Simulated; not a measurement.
Step 13 of a relaxation of a melt-quenched model of amorphous Si24O18C12N12H6. It is a model cell: composition and starting density were chosen by hand, and all elements were melted together.

```
C2HN2O3Si4
1.0
    9.64212    -0.13006     0.00176
   -0.13006    10.14434     0.59815
    0.00176     0.59815     9.69696
Si O C N H
24 18 12 12 6
Direct
  0.75808   0.77502   0.35913
  0.03028   0.35902   0.97698
  0.31794   0.75926   0.61894
  0.24810   0.04689   0.18244
  0.94528   0.03616   0.29948
  0.28880   0.26707   0.21881
  0.04164   0.65005   0.71400
  0.40296   0.79960   0.31743
  0.15967   0.61865   0.40240
  0.88799   0.10655   0.98107
  0.89262   0.27363   0.71818
  0.61846   0.68323   0.15988
  0.33336   0.36779   0.51159
  0.08597   0.22198   0.47222
  0.59498   0.36462   0.15453
  0.26749   0.46926   0.79728
  0.88494   0.33410   0.24600
  0.59472   0.24499   0.58470
  0.68231   0.04400   0.83198
  0.77770   0.46195   0.96310
  0.41209   0.06059   0.44487
  0.61563   0.72203   0.90622
  0.34100   0.54257   0.20738
  0.93658   0.63700   0.13102
  0.56157   0.14351   0.46120
  0.32381   0.41179   0.95798
  0.88956   0.17732   0.21382
  0.58233   0.13484   0.73163
  0.29666   0.99394   0.89382
  0.82400   0.92596   0.29453
  0.10967   0.53638   0.82877
  0.02251   0.61756   0.53349
  0.15811   0.77251   0.69231
  0.99864   0.34009   0.37233
  0.64928   0.88510   0.84737
  0.72515   0.36153   0.27653
  0.34447   0.70950   0.18884
  0.45636   0.67065   0.86139
  0.52165   0.52319   0.19308
  0.08690   0.99065   0.21942
  0.85201   0.10582   0.77943
  0.71338   0.08262   0.99023
  0.26996   0.97369   0.01165
  0.27954   0.21411   0.42107
  0.85448   0.67453   0.74375
  0.44457   0.90095   0.57358
  0.27134   0.42026   0.09542
  0.68984   0.79353   0.55547
  0.76804   0.62891   0.86224
  0.09061   0.27388   0.65746
  0.57356   0.85327   0.57719
  0.91469   0.74053   0.49370
  0.81693   0.74403   0.61799
  0.39799   0.61638   0.73963
  0.28067   0.73510   0.44914
  0.37043   0.97386   0.29664
  0.21178   0.37759   0.65706
  0.87614   0.34566   0.87492
  0.98796   0.07813   0.46183
  0.07187   0.66362   0.24999
  0.76992   0.30236   0.59294
  0.78569   0.66663   0.22219
  0.57564   0.76875   0.29539
  0.27094   0.48961   0.37601
  0.49308   0.37472   0.57225
  0.92586   0.45174   0.09714
  0.48056   0.57014   0.68580
  0.78183   0.38790   0.52621
  0.11572   0.75253   0.20674
  0.99368   0.81868   0.48672
  0.99957   0.00426   0.54214
  0.12498   0.18384   0.72305
```

Method: PBE, scalar-relativistic without spin-orbit coupling (plane waves to 420 eV, PAW). Sampling: the zone centre alone; Fermi-Dirac width 0.02 eV; no spin polarisation.

**Question.** Predict the force on each atom.

**Answer.** 
```csv
atom,Fx,Fy,Fz
Si1,-0.53,-0.11,-0.31
Si2,0.70,-0.06,0.20
Si3,-0.24,0.08,-0.01
Si4,-0.08,-0.02,0.16
Si5,0.27,-0.11,0.24
Si6,0.82,0.07,0.14
Si7,-0.40,0.27,-0.16
Si8,-0.03,0.09,0.05
Si9,-0.08,-0.02,-0.12
Si10,0.02,-0.02,-0.03
Si11,-0.03,-0.06,-0.03
Si12,-0.27,-0.69,-0.37
Si13,-0.14,-0.04,-0.04
Si14,0.15,-0.05,0.21
Si15,-0.07,0.05,-0.02
Si16,-0.11,-0.21,0.04
Si17,0.43,-0.02,0.26
Si18,0.25,0.02,0.11
Si19,0.02,-0.22,-0.20
Si20,-0.63,-0.09,-0.14
Si21,0.07,0.21,-0.07
Si22,0.01,0.26,0.09
Si23,-0.13,-0.30,0.04
Si24,0.24,0.55,-0.03
O25,-0.20,-0.07,0.00
O26,0.10,-0.04,0.14
O27,0.28,-0.18,-0.39
O28,-0.11,0.07,0.05
O29,0.00,0.01,-0.02
O30,-0.12,0.00,-0.02
O31,0.09,-0.25,0.22
O32,0.30,-0.23,0.07
O33,0.31,0.07,-0.14
O34,-0.06,0.09,-0.31
O35,-0.01,0.14,0.03
O36,-0.56,0.08,0.14
O37,0.09,-0.04,-0.10
O38,-0.08,0.15,0.05
O39,0.14,0.54,-0.14
O40,-0.22,0.29,0.22
O41,0.06,-0.10,0.08
O42,0.13,0.05,0.06
C43,0.00,-0.07,-0.08
C44,-0.24,0.11,-0.13
C45,0.15,-0.08,0.34
C46,0.01,0.01,0.07
C47,-0.39,0.25,-0.06
C48,0.04,0.09,-0.12
C49,0.19,-0.13,0.04
C50,0.07,0.07,-0.14
C51,0.04,0.05,-0.07
C52,-0.54,-0.20,0.82
C53,0.21,-0.13,-0.70
C54,0.14,-0.11,0.05
N55,-0.04,-0.06,-0.01
N56,0.02,-0.08,-0.03
N57,0.08,0.11,0.05
N58,-0.47,0.18,-0.08
N59,0.13,-0.17,-0.01
N60,0.10,0.09,0.17
N61,-0.24,0.12,-0.16
N62,0.15,-0.09,0.23
N63,0.14,0.32,0.25
N64,0.05,-0.09,0.05
N65,-0.08,-0.10,-0.05
N66,-0.11,-0.32,0.12
H67,0.10,0.00,-0.21
H68,0.07,-0.11,0.10
H69,-0.15,-0.27,0.03
H70,0.36,0.43,-0.32
H71,-0.10,0.09,-0.15
H72,-0.03,-0.07,0.03
```
(forces in eV/Å)
